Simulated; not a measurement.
The reference is PbTiO$_{3}$ in the cubic perovskite structure (space group Pm-3m, No. 221).

```yaml
crystal:
  lattice:
    - [3.96654, 0.00000, 0.00000]
    - [0.00000, 3.96654, 0.00000]
    - [0.00000, 0.00000, 3.96654]
  atoms:
    - { symbol: Pb, position: [0.00000, 0.00000, 0.00000] }
    - { symbol: Ti, position: [0.50000, 0.50000, 0.50000] }
    - { symbol: O, position: [0.00000, 0.50000, 0.50000] }
    - { symbol: O, position: [0.50000, 0.50000, 0.00000] }
    - { symbol: O, position: [0.50000, 0.00000, 0.50000] }
```

Cartesian axes are those of the cell as printed.

The values are results of PBE (PAW; 420 eV plane waves; without spin-orbit coupling), earlier PAW set, not measurements.

Modification: uniaxial strain ε_zz = −1.19 %, all other strain components held at zero; the atoms relax in the strained cell.

Task: Predict the stress tensor and what it implies for the stiffness.

Result: Stress of the strained cell less that of the base (GPa, compression positive):
```
   1.46    0.00    0.00
   0.00    1.46    0.00
   0.00    0.00    3.59
```

Then −Δσ_ii/ε with ε = -0.0119 gives relaxed-ion elastic constants: C33 ≈ 302 GPa, C13 ≈ 122 GPa and C23 ≈ 122 GPa.

Stability against distortions was not tested. The final runs are not spin-polarised. Many cubic perovskites are stable only at high temperature; tilts and polar distortions were not tested. This is not the structure that PbTiO3 has at room temperature and ambient pressure.
